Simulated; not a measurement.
Consider ZrB2 (space group P6/mmm, No. 191; a = 3.171 Å, c = 3.542 Å; relaxed with 0.1 eV smearing). Axes: x lies along a and z along c of the hexagonal cell.

Calculations: DFT with PBE, PAW potentials and a 420 eV plane-wave cutoff, no SOC.

One thing is altered: uniaxial strain ε_xx = +1.00 %, all other strain components held at zero, atoms relaxed at fixed cell.

Predict the stress tensor and what it implies for the stiffness.

Stress of the strained cell less that of the base (GPa, compression positive):
```
   -5.5     0.0     0.0
    0.0    -0.5     0.0
    0.0     0.0    -1.2
```

Then −Δσ_ii/ε with ε = 0.0100 gives relaxed-ion elastic constants: C11 ≈ 545 GPa, C12 ≈ 53 GPa and C13 ≈ 117 GPa.

Whether these cells are dynamically stable was not tested. The final runs are not spin-polarised.
